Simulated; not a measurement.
Start of a relaxation of BeTe/HgS zinc blende (001) superlattice Be6Hg6S5Te7 on BeTe, with like interfaces (HgS held in this type, which need not be the stable form):

```xyz
24
Lattice="4.0051 0.0000 0.0000 0.0000 4.0051 0.0000 0.0000 0.0000 35.6163" Properties=species:S:1:pos:R:3 pbc="T T T"
Be     0.0000     0.0000     1.4158
Te     2.0026     0.0000     2.8316
Be     2.0026     2.0026     4.2474
Te     0.0000     2.0026     5.6632
Be     0.0000     0.0000     7.0790
Te     2.0026     0.0000     8.4948
Be     2.0026     2.0026     9.9106
Te     0.0000     2.0026    11.3264
Be     0.0000     0.0000    12.7422
Te     2.0026     0.0000    14.1580
Be     2.0026     2.0026    15.5738
Te     0.0000     2.0026    16.9896
Hg     0.0000     0.0000    18.4798
S      2.0026     0.0000    20.0444
Hg     2.0026     2.0026    21.6090
S      0.0000     2.0026    23.1737
Hg     0.0000     0.0000    24.7383
S      2.0026     0.0000    26.3029
Hg     2.0026     2.0026    27.8675
S      0.0000     2.0026    29.4322
Hg     0.0000     0.0000    30.9968
S      2.0026     0.0000    32.5614
Hg     2.0026     2.0026    34.1261
Te     0.0000     2.0026     0.0000
```

Calculation: PBE (plane waves to 420 eV, PAW). No spin–orbit coupling. Its k-point mesh 8×8×1, Fermi–Dirac width 0.01 eV.

Held fixed: cell quantities a, b, angles; free forces relaxed under 0.02 eV/Å.

Q: What does it relax into, and how much energy is released?

A: The energy falls by 1.637 eV, and the end has space group P-4m2, which the start had and the run cannot lower.

```xyz
24
Lattice="4.0051 0.0000 0.0000 0.0000 4.0051 0.0000 0.0000 0.0000 37.0624" Properties=species:S:1:pos:R:3 pbc="T T T"
Be     0.0000     0.0000     1.7488
Te     2.0026     0.0000     3.1771
Be     2.0026     2.0026     4.5929
Te     0.0000     2.0026     6.0087
Be     0.0000     0.0000     7.4241
Te     2.0026     0.0000     8.8397
Be     2.0026     2.0026    10.2553
Te     0.0000     2.0026    11.6707
Be     0.0000     0.0000    13.0865
Te     2.0026     0.0000    14.5023
Be     2.0026     2.0026    15.9305
Te     0.0000     2.0026    17.3049
Hg     0.0000     0.0000    19.2938
S      2.0026     0.0000    20.9056
Hg     2.0026     2.0026    22.5313
S      0.0000     2.0026    24.1401
Hg     0.0000     0.0000    25.7580
S      2.0026     0.0000    27.3709
Hg     2.0026     2.0026    28.9838
S      0.0000     2.0026    30.6017
Hg     0.0000     0.0000    32.2105
S      2.0026     0.0000    33.8362
Hg     2.0026     2.0026    35.4480
Te     0.0000     2.0026     0.3745
```
